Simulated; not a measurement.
The parent structure is ScF3 in the ReO3 type structure (space group Pm-3m, No. 221; a = 4.0205 Å). Axes: x, y, z lie along the cube axes.

The change: a pure shear with ε_yz = ε_zy = -0.0149, atoms relaxed at fixed cell.

Levels (PAW): PBEsol (420 eV, without spin-orbit coupling); r2SCAN (500 eV, without spin-orbit coupling); HSE06 (420 eV, without spin-orbit coupling).

One geometry, relaxed with PBEsol, under each level:

```json
[
 {"level": "PBEsol", "band gap": "6.25 eV", "lowest conduction level above the VBM at special points": "Γ 6.25 eV; Z 6.29 eV; S 6.29 eV; C₀ 7.15 eV", "pressure": "-0.01 GPa"},
 {"level": "r2SCAN", "band gap": "7.01 eV", "lowest conduction level above the VBM at special points": "Γ 7.01 eV; Z 7.05 eV; S 7.05 eV; C₀ 7.87 eV", "pressure": "0.73 GPa"},
 {"level": "HSE06", "band gap": "8.82 eV", "lowest conduction level above the VBM at special points": "Γ 8.82 eV; Z 8.87 eV; S 8.87 eV", "pressure": "–"}
]
```

Single points use the geometry relaxed with PBEsol. Their cutoffs differ, which shifts pressures a little. HSE06 gaps are upper bounds (no full band path). The cells carry an imposed strain or load. No phonon test of stability was made. The base started in R32 and relaxed to Pm-3m at this level. All final runs are without spin polarisation. k-point labels follow each cell's own Brillouin zone.
